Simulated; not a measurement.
Surface: MgO(100), 3x3 primitive surface cells, 3 layers, lowest layer fixed; cell 8.9 x 8.9 Å; two cation sites carry OH and two anion sites H; 18 atoms held. Method: PBE-D3(BJ) (plane waves to 420 eV, PAW). k mesh 1 x 1 x 1. The slab states were run without spin polarisation. Results hold for this slab, coverage and mesh. No zero-point or entropy terms are included. Each state was relaxed from one prepared geometry.

One ZrCl4 a cell is brought to MgO(100) with two OH and two H. Relaxed result near the molecule:

```
atom     x (Å)  y (Å)   z (Å)
------  ------  -----  ------
Mg(6)    8.868  2.900   5.365
O(7)    10.425  4.530   5.414
O(19)    4.491  1.428   5.263
Mg(24)   2.908  2.666   5.494
O(25)    5.724  2.916   7.613
O(26)    2.980  2.986   3.207
Mg(27)   4.467  4.453   3.040
Mg(30)   2.872  6.227   5.592
O(31)    4.471  7.461   5.262
O(32)    2.973  5.921   3.179
Mg(42)   6.150  2.807   5.541
O(43)    7.453  4.474   5.222
O(44)    5.941  2.976   3.155
Mg(48)   6.132  6.116   5.376
O(50)    5.944  5.941   3.168
O(54)    3.045  2.864   7.574
H(55)   11.019  2.942   7.872
O(56)    2.993  5.759   7.630
H(57)    2.273  5.995   8.236
H(58)   10.220  4.371   6.386
H(59)    5.406  2.021   7.828
Zr(a0)   4.325  4.278   8.314
Cl(a1)   3.990  4.151  10.632
Cl(a2)   9.096  3.460   7.811
Cl(a3)   6.126  6.016   7.968
Cl(a4)   4.446  4.474   5.530
```

Problem. What is the energy change on arrival against the free ZrCl4 and the slab before, and how much of it is dispersion?

Solution. -1.42 eV (negative: bound); the D3 term gives -1.19 eV of it. Bonds to the surface: Mg(6)-Cl(a2) 2.52 Å, Mg(24)-Cl(a4) 2.37 Å, O(25)-Zr(a0) 2.07 Å, Mg(27)-Cl(a4) 2.49 Å, Mg(30)-Cl(a4) 2.36 Å, Mg(42)-Cl(a4) 2.38 Å, Mg(48)-Cl(a3) 2.59 Å, Mg(48)-Cl(a4) 2.36 Å, O(54)-Zr(a0) 2.05 Å, O(56)-Zr(a0) 2.11 Å. The molecule has not stayed whole: Cl(a4) sits in the surface anion site from which O(25) was lifted with its H, and Cl(a2) has left Zr for Mg(6). The energy is therefore that of a dissociative reaction with the surface, not of adsorption of intact ZrCl4.
